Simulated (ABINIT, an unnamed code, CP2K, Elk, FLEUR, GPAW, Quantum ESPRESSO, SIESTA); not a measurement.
## Code comparison for Ga₂Pt (P1, 3 atoms in the cell)

Self-consistent single point, at a second geometry (lattice scaled by 0.98). First geometry:

```
Ga2Pt
1.0
    0.00000     2.96792     2.96792
    2.96792     0.00000     2.96792
    2.96792     2.96792     0.00000
Ga Pt
2 1
Direct
  0.74944   0.75120   0.74284
  0.22309   0.26757   0.25428
  0.02747   0.98123   0.00288
```

Shared settings, as the unnamed code writes them: kpoints.mp_grid.grid = 6 6 6; scf.occupations.method = fermi_dirac; scf.occupations.width = 0.1 eV. Potentials and cutoffs stand in the table.

```
code                                                                                                                                 model  ΔF from the first geometry (meV/atom)  pressure (GPa)  largest force (eV/Å)           cutoff
----------------  ------------------------------------------------------------------------------------------------------------------------  -------------------------------------  --------------  --------------------  ---------------
SIESTA            LDA PW92, numerical atomic orbitals DZP, PseudoDojo LDA standard norm-conserving potentials (rewritten from UPF to PSML)                                   18.6            8.14                 1.614      grid 350 Ry
Elk                                                    LDA (PW92), all-electron FP-LAPW, Elk's shipped species files, default APW+lo basis                                   -0.7               –                     –         rgkmax 7
Quantum ESPRESSO                                                                       LDA (PZ), GBRV 1.5 ultrasoft (LDA) pseudopotentials                                    8.5            5.60                 1.440            50 Ry
ABINIT                                                     LDA (PW92), norm-conserving pseudopotentials (PseudoDojo nc-sr-04 LDA standard)                                    6.8            5.62                 1.421            42 Ha
GPAW                                                                         LDA (Perdew-Wang 92), GPAW PAW datasets LDA (gpaw-data 1.0.1)                                   10.9            6.47                 1.476           600 eV
unnamed                                                                                                LDA (PW92), PAW files made with PBE                                    7.6            5.75                 1.432          default
FLEUR                                                     LDA (Vosko-Wilk-Nusair), all-electron FLAPW (FLEUR), scalar-relativistic valence                                   -2.4               –                 1.439  Kmax 3.7 1/bohr
CP2K                                                  LDA (Pade form), GPW, TZVP-MOLOPT-SR-GTH basis, GTH-PADE potentials (GTH_POTENTIALS)                                  -12.5            1.64                 0.813      grid 600 Ry
```

Size of the force on each atom (eV/Å): Sizes of forces hide their directions.

| code | Ga1 | Ga2 | Pt3 |
|---|---|---|---|
| SIESTA | 0.581 | 1.109 | 1.614 |
| Quantum ESPRESSO | 0.539 | 0.962 | 1.440 |
| ABINIT | 0.533 | 0.949 | 1.421 |
| GPAW | 0.546 | 0.995 | 1.476 |
| unnamed code | 0.536 | 0.956 | 1.432 |
| FLEUR | 0.540 | 0.963 | 1.439 |
| CP2K | 0.255 | 0.626 | 0.813 |

A dash marks a value that a program does not give, or that is left out as unsure.

On the unnamed code's run: spin-orbit coupling is off. Spin polarisation is off.

The spread over the programs that give each value: ΔF from the first geometry within 31.1 meV/atom; pressure within 6.50 GPa; largest force within 0.801 eV/Å.

SIESTA and CP2K use small atom-centred bases, whose incompleteness enters pressures, forces and empty levels differently from a plane-wave cutoff. Elk and FLEUR treat all electrons, but the usual bases taken here (sphere radii, linearisation, local orbitals, empty states) were not tested for convergence, so the values are no reference for the others. The unnamed code's pressure is given at a fixed set of plane waves, as the other plane-wave codes print theirs; with its correction for the finite basis it is 5.78 GPa. The same LDA comes in different parametrisations, which differ slightly. In the pressure, SIESTA (by 2.46) and CP2K (by 4.05) lie more than 1 GPa from the median of the plane-wave programs. In the force vectors, SIESTA (by 0.178) and CP2K (by 0.625) lie more than 0.08 eV/Å from the median of the plane-wave programs.

The starting cell comes from a database of computed structures (which also holds hypothetical and non-ambient phases and stackings), without a prior relaxation at this level. Its atoms were displaced at random from the sites of space group no. 225. For this run, on top of that: lattice scaled by 0.98.

Keys are those of the unnamed code.
